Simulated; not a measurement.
A stack in vacuum: 2 layers of MgI2, started at antiparallel, shifted by (1/3,2/3) (MgI2 octahedral (1T); facing atoms over hollows or bridges).

Levels used, each named beside its values: PBE+D3(BJ) (plane waves to 420 eV, PAW); PBE (plane waves to 420 eV, PAW); r2SCAN (plane waves to 500 eV, PAW); PBE+D3(BJ) with spin-orbit coupling (plane waves to 420 eV, PAW); HSE06 (plane waves to 420 eV, PAW). Geometries and values that name no level are of the first. Values not marked SOC have no spin–orbit coupling; PBE gaps are too small against experiment. Its k-point mesh 9×9×1, Fermi–Dirac width 0.01 eV. HSE06 ran on meshes of its own (6×6×1); its edges and gaps are taken over the mesh and over extra points off it, mostly where PBE has its edges. A dipole correction is on.

Q: Predict its spacing, binding and gap.

A: 
| Item | Result |
|---|---|
| gap between facing atomic planes | 3.50 Å |
| step of the vacuum level across the stack (top less bottom) | -0.01 eV |
| interaction energy of the frozen layers | -13.1 meV/Å² |
| interaction energy without the D3 term at this geometry | +2.2 meV/Å² |
| interaction energy at r2SCAN, without a dispersion term, at this geometry | -1.7 meV/Å² |
| r2SCAN gap over the mesh and listed points off it | 4.16 eV |
| spacing and interaction energy when relaxed at plain PBE (a flat surface, so the spacing is loose) | 4.5 Å and -0.5 meV/Å² |
| PBE gap over the mesh and listed points off it | 3.55 eV, indirect (lowest direct gap 3.95 eV) |
| valence and conduction edges under the vacuum level of the lower face | 6.34 and 2.79 eV |
| HSE06 gap at the same geometry | 4.50 eV |
| PBE+SOC gap at the same geometry | 3.19 eV |
